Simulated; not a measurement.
Start from CdTe in the wurtzite structure (space group P6_3mc, No. 186; a = 4.675 Å, c = 7.666 Å; a cell from a computed database, its experimental status unchecked). Axes: x lies along a and z along c of the hexagonal cell.

(Cell as relaxed with PBE.)

Levels (PAW, earlier PAW set): PBE (420 eV, no spin-orbit coupling); r2SCAN (500 eV, no spin-orbit coupling).

Each level relaxes its own structure.

```tsv
base	PBE	r2SCAN
volume per atom	36.27 Å³	35.29 Å³
lattice parameter a	4.675 Å	4.632 Å
band gap	0.61 eV	1.21 eV
```

The change: uniaxial strain ε_zz = +3.96 %, all other strain components held at zero, atoms relaxed at fixed cell.

```tsv
quantity	PBE	r2SCAN
largest internal atomic displacement	0.022 Å	(withheld)
shift of the gap caused by the change	-0.18 eV	(withheld)
stress (xx, yy, zz, yz, xz, xy; compression positive)	(-0.73, -0.73, -2.26, 0.00, 0.00, 0.00) GPa	(withheld)
band gap	0.43 eV	(withheld)
```

Question: Given the PBE results, estimate those of r2SCAN.

Answer: 
- largest internal atomic displacement, r2SCAN: 0.024 Å
- shift of the gap caused by the change, r2SCAN: -0.22 eV
- stress (xx, yy, zz, yz, xz, xy; compression positive), r2SCAN: (-0.89, -0.89, -2.56, 0.00, 0.00, 0.00) GPa
- band gap, r2SCAN: 0.98 eV

PBE's shift of the gap caused by the change lies 0.04 eV above r2SCAN's; PBE's band gap lies 0.55 eV below r2SCAN's. Neither level is exact; r2SCAN is the comparison here, not a measurement.

With Te present, leaving out spin-orbit coupling can change the band edges. Stability against distortions was not tested. This is not the structure that CdTe has at room temperature and ambient pressure.
